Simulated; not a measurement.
Consider BAs in the zinc blende structure (space group F-43m, No. 216).

```
CELL_PARAMETERS angstrom
      0.00000     2.40463     2.40463
      2.40463     0.00000     2.40463
      2.40463     2.40463     0.00000
ATOMIC_POSITIONS crystal
  B  0.00000 0.00000 0.00000
  As 0.25000 0.25000 0.25000
```

Cartesian axes are those of the cell as printed.

Method: PBE (PAW; 420 eV plane waves; without spin-orbit coupling).

Before the change:

```
Property              Result
-------------------  -------
Smallest direct gap  3.26 eV
Band gap             1.21 eV
```

The change: tensor shear ε_xy = +0.57 % (engineering shear γ = 0.0114), atoms relaxed at fixed cell.

What happens to the smallest direct gap and band gap?

The smallest direct gap falls by 0.13 eV (3.26 eV → 3.13 eV); the band gap falls by 0.06 eV to 1.15 eV.

The cells carry an imposed strain or load. Stability against distortions was not tested.
